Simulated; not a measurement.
An input (PBEsol, no spin-orbit coupling):

Input:
```yaml
crystal:
  lattice:
    - [4.2520775089, 0, 0]
    - [0, 4.2520775089, 0]
    - [2.1260387544, -2.1260387544, 2.9035516596]
  atoms:
    - { symbol: Hg, position: [0, 0, 0] }
    - { symbol: S, position: [0.25, 0.25, 0.5] }
basis: { ecutwfc: 420, ecutrho_ratio: 4, xc_grid: 2, fft_grid_basis: typed }
kpoints: { mp_grid: { grid: [10, 10, 10] } }
hamiltonian:
  xc: pbesol
  dispersion: none
  pseudopotentials: { kind: paw }
scf: { occupations: { method: fermi_dirac, width: 0.05 } }
relax: { f_tol: 0.005, max_steps: 50, cell: { stress_tol: 0.01, fix: [a, b, gamma] } }
output: { forces: true, stress: true }
checkpoint: { write: state.ck, write_every: 1000 }
```

Problem. Which symmetry and how many k-points will the program report, and about how many plane waves at Γ?

Solution. Space group I-4m2 (ITA 119) with 8 operations, k-points 102 of 1000, and 1017 plane waves at Γ.

Problem. And the final pressure?

Solution. -0.62 GPa (compression positive).

The cells carry an imposed strain or load. Whether these cells are dynamically stable was not tested. The final runs are not spin-polarised. The cell was made from HgS in the zinc blende structure (space group F-43m, No. 216) by this change: biaxial strain +2.34 %, plane normal [001], relaxed out of plane.
